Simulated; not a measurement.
**PbTe: response to strain**

Start from PbTe in the rock salt structure (space group Fm-3m, No. 225).

```xyz
2
Lattice="0.0000 3.2210 3.2210 3.2210 0.0000 3.2210 3.2210 3.2210 0.0000" Properties=species:S:1:pos:R:3 pbc="T T T"
Te     3.2210     3.2210     3.2210
Pb     0.0000     0.0000     0.0000
```

Cartesian axes are those of the cell as printed.

Strains are applied to the cell and any free atomic positions relax; under biaxial strain the out-of-plane vector relaxes too.

All numbers come from plane-wave PAW DFT at the PBEsol level (unnamed code 420 eV), no spin-orbit coupling.

Notes on the quantities. pressure: mean of the normal stresses, compression positive.

| case | ratio −ε⊥/ε∥ | pressure | band gap | smallest direct gap |
|---|---|---|---|---|
| base | – | 0.01 GPa | 0.65 eV | 0.65 eV |
| biaxial strain −2.08 %, plane normal [111], relaxed out of plane | 1.09 | 0.90 GPa | 0.27 eV | 0.54 eV |
| biaxial strain −1.67 %, plane normal [111], relaxed out of plane | 1.09 | 0.72 GPa | 0.35 eV | 0.57 eV |
| biaxial strain −1.25 %, plane normal [111], relaxed out of plane | 1.09 | 0.53 GPa | 0.43 eV | 0.60 eV |
| biaxial strain −0.83 %, plane normal [111], relaxed out of plane | 1.09 | 0.35 GPa | 0.51 eV | 0.62 eV |
| biaxial strain +0.42 %, plane normal [111], relaxed out of plane | – | -0.17 GPa | 0.60 eV | 0.65 eV |
| biaxial strain +1.25 %, plane normal [111], relaxed out of plane | 1.07 | -0.50 GPa | 0.50 eV | 0.66 eV |
| biaxial strain +1.67 %, plane normal [111], relaxed out of plane | 1.07 | -0.66 GPa | 0.46 eV | 0.65 eV |
| biaxial strain +2.08 %, plane normal [111], relaxed out of plane | 1.08 | -0.81 GPa | 0.41 eV | 0.64 eV |
| biaxial strain +2.50 %, plane normal [111], relaxed out of plane | 1.08 | -0.96 GPa | 0.36 eV | 0.63 eV |

With Pb and Te present, leaving out spin-orbit coupling can change the band edges. Stability against distortions was not tested. The zero or small gap of PbTe under biaxial strain −2.08 %, plane normal [111], relaxed out of plane can change with the level of theory.
